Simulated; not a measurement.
Start of a relaxation of zinc blende InSb, (110) cell, strained to InAs (held in plane at the lattice of InAs) (the substrate's cell is 0.2 % off cubic on its mesh, so the two in-plane strains differ):

```
CELL_PARAMETERS angstrom
      4.37775     0.00000     0.00000
      0.00000     6.17891     0.00000
      0.00000     0.00000     4.90675
ATOMIC_POSITIONS crystal
  In 0.00000 0.00000 0.00000
  Sb 0.50000 0.25000 0.00000
  In 0.50000 0.50000 0.50000
  Sb 0.00000 0.75000 0.50000
```

These are PBE (plane waves to 420 eV, PAW) values and carry that method's errors. Scalar-relativistic, without spin–orbit coupling. Its k-point mesh 7×5×6, Fermi–Dirac width 0.01 eV.

Held fixed: cell quantities a, b, angles; free forces relaxed under 0.01 eV/Å.

Task: What does it relax into, and how much energy is released?

Result: The energy falls by 0.175 eV, and the end has space group Imm2, which the start had and the run cannot lower.

```
CELL_PARAMETERS angstrom
      4.37775     0.00000     0.00000
      0.00000     6.17891     0.00000
      0.00000     0.00000     4.99049
ATOMIC_POSITIONS crystal
  In 0.00000 0.98588 0.00000
  Sb 0.50000 0.26412 0.00000
  In 0.50000 0.48588 0.50000
  Sb 0.00000 0.76412 0.50000
```
